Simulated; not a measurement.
A set of cells, compared by their band gap.

Cell A: GaP (zinc blende, F-43m), 2 atoms in the cell, k-point mesh 10×10×10 on the run's own vectors.
```yaml
crystal:
  lattice:
    - [0.00000, 2.75286, 2.75286]
    - [2.75286, 0.00000, 2.75286]
    - [2.75286, 2.75286, 0.00000]
  atoms:
    - { symbol: Ga, position: [0.00000, 0.00000, 0.00000] }
    - { symbol: P, position: [0.75000, 0.75000, 0.75000] }
```

Cell B: GaP (wurtzite, P6₃mc), 4 atoms in the cell; this is a cell whose start was taken from, or built on, an entry of a structure database, and that this text hasn't matched to a measured one, k-point mesh 12×12×6 on the run's own vectors.
```yaml
crystal:
  lattice:
    - [3.88145, 0.00000, 0.00000]
    - [-1.94073, 3.36143, 0.00000]
    - [0.00000, 0.00000, 6.39484]
  atoms:
    - { symbol: Ga, position: [0.66667, 0.33333, 0.49995] }
    - { symbol: Ga, position: [0.33333, 0.66667, 0.99995] }
    - { symbol: P, position: [0.66667, 0.33333, 0.87405] }
    - { symbol: P, position: [0.33333, 0.66667, 0.37405] }
```

Computed with an electronic-structure code (plane waves, PAW), its PAW set soft_1, cutoff 500 eV. The structures are at rest with PBE; other levels are single points on them. Neutral cells; Fermi-Dirac smearing of at most 0.05 eV in the solids, energies taken to zero width. The lattices are those relaxed with PBE, so at other levels the solids can be strained. Spin-orbit coupling is left out. A dispersion term ran beside these levels; it doesn't touch the electrons. Gaps are highest filled to lowest empty Kohn-Sham level on the run's k-point mesh, states of defects and surfaces included; edges off the mesh make the true gap smaller, and under 0.08 eV counts as none; a gap is called direct where the least direct separation is within 0.02 eV of it.

Problem. Predict the band gap (eV) of each cell with r2SCAN.

Solution. 
```csv
cell,r2SCAN
A,1.90 (indirect)
B,1.65 (direct)
```

With r2SCAN the value of A exceeds that of B by 0.25 eV.

The program is a first-principles code.
